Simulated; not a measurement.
Structure of amorphous Si34O68 on fcc Al (001) (periodic cell): The frame is taken from a snapshot of dynamics held at 600 K (mean kinetic temperature of the stretch 730 K), run with the CHGNet potential and a short-range wall. O atoms were pushed apart under 1.9 Å during the dynamics, to hinder bonds among them. The film was packed at a set density and make-up, and crystal atoms are held in the hot stages. The stretch lasted under a few ps.

```
CELL_PARAMETERS angstrom
     11.43239     0.00000     0.00000
      0.00000    11.43239     0.00000
      0.00000     0.00000    20.54340
ATOMIC_POSITIONS crystal
  Al 0.02442 0.19056 0.93275
  Al 0.16528 0.39888 0.91492
  Al 0.24141 0.72615 0.81597
  Al 0.10922 0.01244 0.05189
  Al 0.25521 0.17439 0.97999
  Al 0.42871 0.29666 0.91825
  Al 0.34151 0.57735 0.90199
  Al 0.33698 0.77328 0.97677
  Al 0.63521 0.31252 0.02677
  Al 0.60272 0.44666 0.92029
  Al 0.61529 0.67789 0.97825
  Al 0.54310 0.94603 0.99369
  Al 0.74262 0.12996 0.04865
  Al 0.89291 0.43830 0.90612
  Al 0.05573 0.61713 0.91248
  Al 0.76421 0.87887 0.99142
  Al 0.84085 0.96922 0.11135
  Al 0.98861 0.17710 0.08569
  Al 0.87032 0.56191 0.03505
  Al 0.98283 0.80230 0.06621
  Al 0.25526 0.00620 0.14982
  Al 0.24197 0.22548 0.10569
  Al 0.30192 0.49276 0.09644
  Al 0.22152 0.77755 0.08456
  Al 0.49025 0.06714 0.11142
  Al 0.47266 0.34297 0.13052
  Al 0.44909 0.51953 0.20654
  Al 0.43000 0.70035 0.12475
  Al 0.74752 0.17713 0.17719
  Al 0.82210 0.34769 0.08228
  Al 0.61444 0.52289 0.08010
  Al 0.64012 0.80722 0.11041
  Al 0.07566 0.13812 0.19090
  Al 0.05764 0.38592 0.13443
  Al 0.05194 0.65123 0.15300
  Al 0.07958 0.88436 0.19529
  Al 0.28600 0.15994 0.26969
  Al 0.26624 0.40113 0.22589
  Al 0.26716 0.65044 0.22423
  Al 0.42678 0.89425 0.20003
  Al 0.51313 0.18118 0.22120
  Al 0.65983 0.40088 0.21353
  Al 0.63540 0.66365 0.22296
  Al 0.65109 0.94063 0.21369
  Al 0.91585 0.29909 0.23005
  Al 0.84050 0.54782 0.15416
  Al 0.85612 0.77918 0.18679
  Al 0.86836 0.97840 0.23520
  Al 0.01214 0.13002 0.31613
  Al 0.09059 0.34005 0.33367
  Al 0.03024 0.51479 0.25709
  Al 0.01778 0.92901 0.37659
  Al 0.25800 0.95691 0.31596
  Al 0.29565 0.14940 0.49229
  Al 0.30293 0.33580 0.36760
  Al 0.19294 0.70373 0.34052
  Al 0.40805 0.95141 0.44464
  Al 0.49306 0.15745 0.34819
  Al 0.59351 0.40853 0.34238
  Al 0.44518 0.77191 0.32089
  Al 0.65853 0.93699 0.39807
  Al 0.86132 0.29038 0.39505
  Al 0.78101 0.51554 0.28973
  Al 0.76542 0.84472 0.32181
  Si 0.27009 0.22588 0.74899
  Si 0.12663 0.31045 0.48226
  Si 0.86472 0.25986 0.72880
  Si 0.92067 0.07629 0.62784
  Si 0.06914 0.67620 0.69388
  Si 0.63040 0.67164 0.82227
  Si 0.48029 0.63994 0.56193
  Si 0.38705 0.00923 0.88914
  Si 0.22247 0.92368 0.56857
  Si 0.89772 0.61101 0.54054
  Si 0.63947 0.33482 0.62498
  Si 0.44855 0.30035 0.79778
  Si 0.18913 0.04700 0.79209
  Si 0.61608 0.00528 0.51539
  Si 0.98295 0.87657 0.88844
  Si 0.07342 0.69074 0.57974
  Si 0.18298 0.49436 0.54546
  Si 0.72311 0.60053 0.60337
  Si 0.93762 0.86146 0.73562
  Si 0.81610 0.70836 0.72208
  Si 0.09833 0.16139 0.61233
  Si 0.94393 0.66458 0.39541
  Si 0.03771 0.34571 0.70218
  Si 0.40825 0.57369 0.41460
  Si 0.99450 0.09208 0.82785
  Si 0.60804 0.93283 0.81857
  Si 0.87122 0.06101 0.48015
  Si 0.60033 0.03791 0.66824
  Si 0.41104 0.47589 0.61598
  Si 0.43452 0.51275 0.77230
  Si 0.08729 0.48512 0.78909
  Si 0.03156 0.46332 0.61365
  Si 0.60561 0.27057 0.73369
  Si 0.39033 0.85628 0.64080
  O  0.58106 0.31125 0.94746
  O  0.75272 0.38594 0.36746
  O  0.07994 0.81180 0.71629
  O  0.10083 0.20827 0.53543
  O  0.48758 0.35031 0.60738
  O  0.37788 0.91212 0.36708
  O  0.42463 0.12043 0.43752
  O  0.28021 0.72001 0.89551
  O  0.44069 0.45973 0.91322
  O  0.19488 0.54560 0.94598
  O  0.71314 0.45703 0.62153
  O  0.71139 0.69034 0.66396
  O  0.01788 0.31821 0.41678
  O  0.24630 0.26336 0.43955
  O  0.44025 0.66319 0.97315
  O  0.28016 0.31778 0.95594
  O  0.12465 0.62131 0.76257
  O  0.91568 0.96271 0.67990
  O  0.27723 0.42790 0.59407
  O  0.60967 0.95357 0.73759
  O  0.92338 0.61894 0.71661
  O  0.75530 0.41092 0.88947
  O  0.91338 0.58218 0.32735
  O  0.26960 0.98896 0.49662
  O  0.46752 0.32263 0.35609
  O  0.87342 0.60642 0.45784
  O  0.62815 0.62229 0.54412
  O  0.74314 0.96972 0.47593
  O  0.07059 0.76043 0.88111
  O  0.51990 0.01881 0.85658
  O  0.88319 0.03418 0.55727
  O  0.83616 0.17971 0.65889
  O  0.91790 0.45842 0.56069
  O  0.54160 0.52794 0.39072
  O  0.92930 0.91816 0.81765
  O  0.90041 0.81172 0.37409
  O  0.39996 0.51186 0.69525
  O  0.56030 0.57117 0.78485
  O  0.85916 0.84181 0.92729
  O  0.67761 0.02429 0.99396
  O  0.30505 0.47716 0.40689
  O  0.42715 0.90409 0.93453
  O  0.46518 0.75551 0.60036
  O  0.34300 0.60032 0.81356
  O  0.42862 0.61196 0.48938
  O  0.87440 0.21297 0.31581
  O  0.26920 0.96762 0.84819
  O  0.16580 0.86855 0.36604
  O  0.98481 0.53504 0.85072
  O  0.62896 0.82779 0.95867
  O  0.82531 0.19028 0.45380
  O  0.15353 0.02664 0.60786
  O  0.74227 0.32034 0.75782
  O  0.64121 0.62074 0.89636
  O  0.76280 0.68898 0.79886
  O  0.98091 0.00311 0.44342
  O  0.62123 0.07805 0.37382
  O  0.33898 0.69524 0.37751
  O  0.92500 0.57593 0.95588
  O  0.56889 0.79716 0.82992
  O  0.44547 0.97962 0.66354
  O  0.38003 0.14094 0.92263
  O  0.92084 0.15474 0.77519
  O  0.01631 0.34295 0.93266
  O  0.09643 0.65411 0.39700
  O  0.53837 0.90558 0.47010
  O  0.11735 0.82410 0.55204
  O  0.17896 0.39213 0.82923
```

Computed with PBE, scalar-relativistic without spin-orbit coupling (plane waves to 420 eV, PAW). Sampling: a 2×2×1 Γ-centred mesh; Fermi-Dirac width 0.1 eV; no spin polarisation.

What static pressure (without the ions' kinetic part) does the frame have on this sampling and cutoff?

0.58 GPa

What forces act on the atoms?


| atom | Fx | Fy | Fz |
|---|---|---|---|
| Al1 | 0.05 | -2.34 | 0.95 |
| Al2 | 0.46 | -1.13 | 1.27 |
| Al3 | -0.31 | 1.19 | -1.95 |
| Al4 | 0.26 | -1.09 | -1.02 |
| Al5 | -1.30 | -1.43 | 0.47 |
| Al6 | -0.33 | 0.46 | -0.73 |
| Al7 | 1.35 | 0.72 | 2.41 |
| Al8 | -0.19 | 0.92 | -1.15 |
| Al9 | -1.04 | -0.01 | 0.95 |
| Al10 | 2.87 | 3.94 | -2.20 |
| Al11 | -2.13 | -0.67 | -0.46 |
| Al12 | -0.22 | -0.04 | 0.68 |
| Al13 | 0.08 | -0.36 | -0.46 |
| Al14 | 1.22 | 1.34 | 0.62 |
| Al15 | -0.10 | 1.48 | 1.69 |
| Al16 | 0.92 | 0.81 | -0.38 |
| Al17 | 0.49 | -0.29 | 0.07 |
| Al18 | -1.63 | 0.98 | -1.51 |
| Al19 | -0.15 | 0.78 | -0.11 |
| Al20 | -0.06 | 0.03 | -0.32 |
| Al21 | 0.46 | -0.08 | 0.15 |
| Al22 | 0.24 | 0.41 | 0.32 |
| Al23 | -0.57 | 0.27 | 0.13 |
| Al24 | -0.45 | 0.38 | 0.24 |
| Al25 | -0.02 | -0.07 | -0.72 |
| Al26 | -0.07 | -0.92 | -0.63 |
| Al27 | 0.97 | 0.42 | 0.46 |
| Al28 | 0.42 | -0.28 | -0.35 |
| Al29 | -0.47 | -0.54 | -0.01 |
| Al30 | 1.01 | 0.16 | 0.40 |
| Al31 | 0.41 | 0.50 | 0.17 |
| Al32 | -0.06 | -0.49 | -0.01 |
| Al33 | 0.48 | -0.42 | 1.05 |
| Al34 | 0.33 | 0.35 | -0.11 |
| Al35 | 0.57 | -0.29 | -0.09 |
| Al36 | -0.18 | -0.35 | -0.06 |
| Al37 | -0.41 | 0.64 | -0.36 |
| Al38 | -0.83 | -0.82 | 0.15 |
| Al39 | -0.78 | 0.49 | -0.34 |
| Al40 | -0.13 | -0.52 | 0.62 |
| Al41 | 0.35 | -0.07 | -0.01 |
| Al42 | -0.51 | -0.61 | -0.77 |
| Al43 | 0.14 | 0.51 | 0.36 |
| Al44 | -0.38 | 0.56 | 0.10 |
| Al45 | -0.59 | 0.19 | 1.20 |
| Al46 | -0.62 | -0.25 | 1.28 |
| Al47 | -0.17 | -0.95 | 0.12 |
| Al48 | 0.96 | 1.45 | 1.20 |
| Al49 | -0.09 | -0.91 | -0.95 |
| Al50 | 0.18 | 0.14 | -0.88 |
| Al51 | -0.02 | 0.00 | 0.31 |
| Al52 | 0.71 | -1.04 | -2.12 |
| Al53 | -0.01 | 0.01 | -0.50 |
| Al54 | 2.43 | -0.82 | -0.65 |
| Al55 | 2.23 | 1.51 | -0.42 |
| Al56 | 0.62 | 1.12 | 0.20 |
| Al57 | -2.87 | 3.45 | -0.21 |
| Al58 | 0.37 | -0.25 | 2.03 |
| Al59 | 0.59 | 0.88 | 0.88 |
| Al60 | -0.15 | 0.76 | -0.38 |
| Al61 | -1.46 | 1.69 | 0.79 |
| Al62 | -0.69 | -0.48 | -1.16 |
| Al63 | 1.04 | -0.01 | 1.31 |
| Al64 | 1.37 | -1.90 | -2.30 |
| Si65 | -0.89 | -0.49 | -0.14 |
| Si66 | -1.28 | 3.06 | -1.35 |
| Si67 | -0.87 | -1.02 | -0.98 |
| Si68 | -0.16 | 0.42 | 2.58 |
| Si69 | -2.20 | -1.53 | -1.15 |
| Si70 | 0.47 | 0.00 | 1.88 |
| Si71 | 2.22 | -3.60 | -2.52 |
| Si72 | 0.29 | 0.95 | -1.98 |
| Si73 | 0.16 | -0.84 | 0.31 |
| Si74 | -0.68 | -2.67 | 0.00 |
| Si75 | -2.18 | -0.72 | -0.59 |
| Si76 | -0.98 | 1.13 | -0.02 |
| Si77 | 0.24 | 1.02 | -0.40 |
| Si78 | -0.26 | 1.27 | 1.69 |
| Si79 | -0.21 | 0.63 | 2.91 |
| Si80 | 2.04 | -0.05 | -0.51 |
| Si81 | -1.21 | -0.10 | -0.78 |
| Si82 | 0.40 | -1.32 | -2.26 |
| Si83 | 0.99 | 2.36 | -0.30 |
| Si84 | -1.79 | -0.08 | 1.54 |
| Si85 | 0.75 | 0.07 | 1.84 |
| Si86 | 2.11 | -0.27 | -2.00 |
| Si87 | 1.43 | 0.69 | 0.54 |
| Si88 | 0.49 | -0.92 | -1.20 |
| Si89 | 2.56 | -1.97 | 3.18 |
| Si90 | 1.33 | 0.27 | -1.79 |
| Si91 | -1.68 | 0.59 | -0.66 |
| Si92 | -1.60 | -0.40 | 1.56 |
| Si93 | -0.31 | -1.81 | 1.34 |
| Si94 | -0.86 | -2.30 | -0.81 |
| Si95 | -1.54 | -2.32 | 0.02 |
| Si96 | -1.07 | -0.29 | -0.05 |
| Si97 | 1.17 | -1.18 | -1.12 |
| Si98 | -2.56 | 0.38 | 0.72 |
| O99 | -1.82 | -3.22 | 0.59 |
| O100 | -1.15 | 1.46 | -0.36 |
| O101 | -2.30 | 1.71 | 1.23 |
| O102 | -0.05 | -0.24 | -1.67 |
| O103 | 1.07 | 1.56 | 0.03 |
| O104 | 1.30 | -0.59 | -1.09 |
| O105 | -1.26 | -1.33 | 0.19 |
| O106 | 0.44 | 1.76 | 2.13 |
| O107 | 0.64 | 0.03 | -0.43 |
| O108 | -1.44 | -1.13 | -1.91 |
| O109 | -0.11 | 1.92 | 0.44 |
| O110 | 0.86 | 0.46 | 1.79 |
| O111 | 1.04 | 0.40 | 1.25 |
| O112 | -1.59 | -0.50 | 1.50 |
| O113 | 1.07 | -0.61 | -0.41 |
| O114 | 0.07 | 1.44 | -0.98 |
| O115 | 2.12 | -0.99 | 1.20 |
| O116 | 0.06 | 0.38 | -0.06 |
| O117 | 1.89 | 0.82 | 0.28 |
| O118 | 0.89 | -0.06 | 0.82 |
| O119 | 1.92 | -0.17 | -1.22 |
| O120 | -2.14 | 0.05 | 0.41 |
| O121 | -0.16 | 0.57 | 0.86 |
| O122 | 0.65 | -0.53 | 0.05 |
| O123 | -0.26 | -2.27 | 0.32 |
| O124 | 0.95 | 1.19 | 0.43 |
| O125 | -1.65 | 0.68 | 1.49 |
| O126 | 0.79 | 0.25 | -0.83 |
| O127 | -0.57 | -0.40 | -0.59 |
| O128 | -0.98 | 1.21 | -0.88 |
| O129 | -0.42 | 0.04 | -0.59 |
| O130 | -0.35 | 0.63 | 0.96 |
| O131 | 0.16 | 1.62 | -0.61 |
| O132 | -1.67 | 1.30 | -0.17 |
| O133 | -0.37 | 0.04 | -4.57 |
| O134 | 1.42 | -2.39 | 0.77 |
| O135 | -0.08 | 0.44 | -0.96 |
| O136 | 0.60 | 0.20 | -0.94 |
| O137 | 0.90 | 0.24 | 0.11 |
| O138 | 1.04 | 0.26 | -0.45 |
| O139 | 0.45 | -0.22 | -0.17 |
| O140 | -1.48 | -1.37 | 3.27 |
| O141 | 0.02 | 2.46 | 0.63 |
| O142 | 0.26 | -1.27 | -0.76 |
| O143 | -0.69 | 1.29 | 0.82 |
| O144 | 1.10 | 0.59 | 0.36 |
| O145 | 0.87 | 0.62 | 0.40 |
| O146 | -1.75 | -0.59 | -0.61 |
| O147 | 1.95 | -2.07 | -2.37 |
| O148 | 0.15 | -0.49 | 0.63 |
| O149 | 0.74 | -2.29 | 1.65 |
| O150 | 0.76 | -0.26 | -0.25 |
| O151 | 0.81 | -1.17 | -0.26 |
| O152 | -0.56 | -1.58 | 1.34 |
| O153 | 0.79 | 0.03 | -2.63 |
| O154 | -0.87 | 0.95 | 1.99 |
| O155 | -1.01 | 0.10 | -0.45 |
| O156 | 2.15 | -1.43 | 0.47 |
| O157 | 0.44 | -0.73 | 0.44 |
| O158 | -1.06 | -0.08 | -0.65 |
| O159 | 1.55 | 0.62 | -1.00 |
| O160 | -0.38 | -1.02 | 1.01 |
| O161 | -2.33 | 1.22 | -1.72 |
| O162 | -0.07 | 1.85 | -0.61 |
| O163 | -4.43 | -0.24 | 1.08 |
| O164 | 2.26 | -1.27 | 0.25 |
| O165 | 0.43 | -0.27 | 0.08 |
| O166 | -0.53 | 2.29 | 0.21 |
(forces in eV/Å)
